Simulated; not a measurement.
A structure of silicon (1 1 1) on Si0.75Ge0.25, ordered (1 1 1) (film strained to the substrate, started from cuts of the bulks and a machine-learned relaxation) off equilibrium:

```yaml
crystal:
  lattice:
    - [3.91212, 0.00000, 0.12170]
    - [-3.91212, 6.77616, -0.20416]
    - [-0.77241, 2.48564, 28.47340]
  atoms:
    - { symbol: Ge, position: [0.36693, 0.08365, 0.07056] }
    - { symbol: Ge, position: [0.67061, 0.38423, 0.18216] }
    - { symbol: Ge, position: [0.95102, 0.67604, 0.29435] }
    - { symbol: Ge, position: [0.23231, 0.96633, 0.40629] }
    - { symbol: Ge, position: [0.53643, 0.26422, 0.51795] }
    - { symbol: Si, position: [0.37042, 0.58461, 0.06944] }
    - { symbol: Si, position: [0.04118, 0.75540, 0.04166] }
    - { symbol: Si, position: [0.04827, 0.26436, 0.04176] }
    - { symbol: Si, position: [0.67111, 0.88358, 0.18214] }
    - { symbol: Si, position: [0.34454, 0.05443, 0.15529] }
    - { symbol: Si, position: [0.35187, 0.56405, 0.15286] }
    - { symbol: Si, position: [0.94875, 0.17546, 0.29430] }
    - { symbol: Si, position: [0.62246, 0.34775, 0.26700] }
    - { symbol: Si, position: [0.63372, 0.85665, 0.26536] }
    - { symbol: Si, position: [0.23405, 0.46663, 0.40604] }
    - { symbol: Si, position: [0.90477, 0.63731, 0.37894] }
    - { symbol: Si, position: [0.91394, 0.14700, 0.37744] }
    - { symbol: Si, position: [0.53612, 0.76304, 0.51852] }
    - { symbol: Si, position: [0.20656, 0.93398, 0.49099] }
    - { symbol: Si, position: [0.21718, 0.44534, 0.48914] }
    - { symbol: Si, position: [0.16927, 0.39360, 0.62938] }
    - { symbol: Si, position: [0.16820, 0.89306, 0.62920] }
    - { symbol: Si, position: [0.51058, 0.73572, 0.60181] }
    - { symbol: Si, position: [0.51100, 0.23540, 0.60269] }
    - { symbol: Si, position: [0.79413, 0.02136, 0.73905] }
    - { symbol: Si, position: [0.79401, 0.52154, 0.73910] }
    - { symbol: Si, position: [0.13686, 0.36363, 0.71216] }
    - { symbol: Si, position: [0.13663, 0.86338, 0.71206] }
    - { symbol: Si, position: [0.42921, 0.65101, 0.84877] }
    - { symbol: Si, position: [0.42972, 0.15092, 0.84893] }
    - { symbol: Si, position: [0.77026, 0.99304, 0.82197] }
    - { symbol: Si, position: [0.76950, 0.49322, 0.82200] }
    - { symbol: Si, position: [0.07057, 0.28495, 0.95886] }
    - { symbol: Si, position: [0.06980, 0.78396, 0.95870] }
    - { symbol: Si, position: [0.41167, 0.62629, 0.93148] }
    - { symbol: Si, position: [0.41143, 0.12566, 0.93171] }
```

Computed with PBE (plane waves to 420 eV, PAW). No spin–orbit coupling; the runs are not spin-polarised. Its k-point mesh 7×4×1, Fermi–Dirac width 0.05 eV.

Question: What forces act on the atoms (eV/Å, in the order given), and what is the pressure?

Answer: 
```json
[
 {"atom": "Ge1", "Fx": "0.015", "Fy": "-0.018", "Fz": "-0.030"},
 {"atom": "Ge2", "Fx": "-0.001", "Fy": "-0.014", "Fz": "-0.045"},
 {"atom": "Ge3", "Fx": "0.028", "Fy": "0.015", "Fz": "-0.047"},
 {"atom": "Ge4", "Fx": "0.032", "Fy": "0.005", "Fz": "-0.021"},
 {"atom": "Ge5", "Fx": "-0.023", "Fy": "0.032", "Fz": "-0.154"},
 {"atom": "Si6", "Fx": "-0.033", "Fy": "0.058", "Fz": "0.108"},
 {"atom": "Si7", "Fx": "0.010", "Fy": "0.041", "Fz": "0.162"},
 {"atom": "Si8", "Fx": "-0.002", "Fy": "-0.091", "Fz": "0.208"},
 {"atom": "Si9", "Fx": "0.045", "Fy": "-0.099", "Fz": "0.006"},
 {"atom": "Si10", "Fx": "-0.105", "Fy": "0.047", "Fz": "-0.084"},
 {"atom": "Si11", "Fx": "-0.036", "Fy": "-0.029", "Fz": "0.061"},
 {"atom": "Si12", "Fx": "0.018", "Fy": "0.015", "Fz": "-0.067"},
 {"atom": "Si13", "Fx": "0.012", "Fy": "0.021", "Fz": "-0.033"},
 {"atom": "Si14", "Fx": "-0.029", "Fy": "-0.078", "Fz": "0.071"},
 {"atom": "Si15", "Fx": "-0.010", "Fy": "-0.007", "Fz": "0.010"},
 {"atom": "Si16", "Fx": "0.051", "Fy": "0.120", "Fz": "-0.032"},
 {"atom": "Si17", "Fx": "0.016", "Fy": "-0.039", "Fz": "0.089"},
 {"atom": "Si18", "Fx": "-0.034", "Fy": "-0.002", "Fz": "-0.184"},
 {"atom": "Si19", "Fx": "0.026", "Fy": "0.085", "Fz": "-0.014"},
 {"atom": "Si20", "Fx": "0.029", "Fy": "-0.119", "Fz": "0.027"},
 {"atom": "Si21", "Fx": "-0.021", "Fy": "-0.010", "Fz": "-0.017"},
 {"atom": "Si22", "Fx": "-0.025", "Fy": "-0.003", "Fz": "-0.045"},
 {"atom": "Si23", "Fx": "0.018", "Fy": "-0.047", "Fz": "0.124"},
 {"atom": "Si24", "Fx": "0.004", "Fy": "0.035", "Fz": "0.147"},
 {"atom": "Si25", "Fx": "0.031", "Fy": "0.010", "Fz": "-0.035"},
 {"atom": "Si26", "Fx": "0.038", "Fy": "-0.022", "Fz": "-0.005"},
 {"atom": "Si27", "Fx": "-0.015", "Fy": "0.030", "Fz": "0.028"},
 {"atom": "Si28", "Fx": "-0.007", "Fy": "0.007", "Fz": "0.029"},
 {"atom": "Si29", "Fx": "-0.065", "Fy": "0.030", "Fz": "-0.011"},
 {"atom": "Si30", "Fx": "-0.057", "Fy": "0.031", "Fz": "-0.035"},
 {"atom": "Si31", "Fx": "0.061", "Fy": "0.004", "Fz": "0.006"},
 {"atom": "Si32", "Fx": "0.081", "Fy": "-0.015", "Fz": "-0.004"},
 {"atom": "Si33", "Fx": "-0.004", "Fy": "-0.019", "Fz": "-0.171"},
 {"atom": "Si34", "Fx": "-0.026", "Fy": "-0.026", "Fz": "-0.139"},
 {"atom": "Si35", "Fx": "0.002", "Fy": "0.000", "Fz": "0.020"},
 {"atom": "Si36", "Fx": "-0.021", "Fy": "0.052", "Fz": "0.075"}
]
```

Pressure: -0.68 GPa.
